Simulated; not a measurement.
The reference is LiBr in the rock salt structure (space group Fm-3m, No. 225; a = 5.5111 Å). Axes: x, y, z lie along the cube axes.

Computed with DFT with PBE, PAW potentials and a 420 eV plane-wave cutoff, no spin-orbit coupling.

For the base:

The valley order is Γ 4.91 eV; L along ⟨111⟩ 5.62 eV; X along ⟨100⟩ 6.23 eV.

It is then changed as follows: tensor shear ε_xz = −0.81 % (engineering shear γ = -0.0162); the atoms relax in the strained cell.

**Question.** What happens to the valley order and stress?

**Answer.** The valley order (the lowest conduction-band minima on the path, energy above the VBM, named in the base's zone) changes from Γ 4.91 eV; L along ⟨111⟩ 5.62 eV; X along ⟨100⟩ 6.23 eV to Γ 4.86 eV; L along [111] 5.54 eV; L along [11-1] 5.60 eV; X along [010] 6.17 eV; the stress (xx, yy, zz, yz, xz, xy; compression positive) comes out as (0.01, -0.01, 0.01, 0.00, 0.31, 0.00) GPa.

The levels and masses belong to the bands next to the band gap. Stability against distortions was not tested.
